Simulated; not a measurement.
System: ZnSnP2 (I-42d, No. 122, 8 atoms in the cell; start mp-4175). Method: PBEsol (plane waves, PAW).

Run with plane-wave cutoff 520 eV, 8×8×8 k mesh, Fermi–Dirac smearing 0.01 eV, scalar-relativistic PAW data made under PBE.

Cell (relaxed at this level):

```
SnZnP2
1.0
   -2.81073     2.81073     5.64135
    2.81073    -2.81073     5.64135
    2.81073     2.81073    -5.64135
Zn Sn P
2 2 4
Cartesian
  0.00000   2.81073   2.82068
  0.00000   0.00000   0.00000
  2.81073   0.00000   2.82068
  0.00000   0.00000   5.64135
  1.26742   1.40537   1.41034
 -1.40537   1.54331   4.23101
  1.54331   1.40537   7.05169
  4.21610   1.26742  -1.41034
```

Problem. What does this level give for the band gap?

Solution. 
* **band gap**: 0.79 eV

Spin–orbit coupling is not included.

Computed values are for the static lattice.

Computing time: around 2.2 core-minutes (rough).

A start named mp-… is a Materials Project structure, which need not be a measured phase.
